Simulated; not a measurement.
Here is the system:

```
Si
1.0
    3.82497     0.00000     0.00000
   -1.91248     3.31252     0.00000
    0.00000     0.00000     6.32371
Si
4
Direct
  0.33333   0.66667   0.06299
  0.66667   0.33333   0.93701
  0.66667   0.33333   0.56299
  0.33333   0.66667   0.43701
```

Method: r2SCAN, rigid bands (plane waves, PAW, scalar-relativistic). Condition of this run: functional r2SCAN on the same cell. How the cell was made: cell and atoms relaxed with PBEsol.

Task: Predict the hole conductivity mass (n e² τ/σ) at 300 K, by direction if it differs.

Result: 0.35 (x), 0.35 (y), 0.56 (z) mₑ.

Task: What conductivity effective mass do dilute electrons have at 300 K?

Result: 0.20 (x), 0.20 (y), 1.12 (z) mₑ.

Task: And the band gap?

Result: 0.59 eV at this level; semilocal functionals usually fall short of the measured gap.

Rigid bands, one relaxation time for all states, no polarons. Spin-orbit coupling is left out; where it splits the top of the valence band it changes the hole mass and lowers the gap by about a third of the splitting. Geometry: cell and atoms relaxed with PBEsol.

Si (P6_3/mmc) is not the form stable at room temperature and pressure; it is a metastable, high-pressure, high- or low-temperature or hypothetical form.
